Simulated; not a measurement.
A computed series for InAs: response to strain

The reference is InAs in the zinc blende structure (space group F-43m, No. 216; a = 6.1863 Å). Axes: x, y, z lie along the cube axes.

Strains are applied to the cell and any free atomic positions relax.

The values are results of PBE/PAW, no SOC, not measurements.

Candidates:
(a) tensor shear ε_xy = +1.43 %
(b) tensor shear ε_xy = +1.71 %
(c) tensor shear ε_xy = +0.29 %

Notes on the quantities. energy relative to the base: free energy F.

Q: Order them by energy relative to the base, lowest first.

A: (c) tensor shear ε_xy = +0.29 % (+0.1 meV/atom), (a) tensor shear ε_xy = +1.43 % (+2.5 meV/atom), (b) tensor shear ε_xy = +1.71 % (+3.6 meV/atom)

Stability against distortions was not tested. All final runs are without spin polarisation.
